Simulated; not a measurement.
Here is the system:

```
CELL_PARAMETERS angstrom
      4.15753     0.01372     0.00000
      0.01372     4.15753     0.00000
      0.00000     0.00000     4.15753
ATOMIC_POSITIONS crystal
  Ba 0.00000 0.00000 0.00000
  Hf 0.50000 0.50000 0.50000
  O  0.50000 0.00000 0.50000
  O  0.00000 0.50000 0.50000
  O  0.50000 0.50000 0.00000
```

No spin polarisation.

Computed with PBEsol (plane waves to 420 eV, PAW, spin-orbit coupling left out). Settings: 8×8×8 k-points, 0.05 eV Fermi–Dirac smearing.

### Question
Predict the smallest direct gap.

### Answer
3.63 eV.

### Question
What is the computed gap character?

### Answer
Indirect, T → Γ.

Spin-orbit coupling, missing from the scalar runs, can matter with Hf. The cells carry an imposed strain or load. No phonon test of stability was made. The cell was made from BaHfO3 in the cubic perovskite structure (space group Pm-3m, No. 221) by this change: tensor shear ε_xy = +0.33 %.

The program is a quantum-chemistry and plane-wave code.
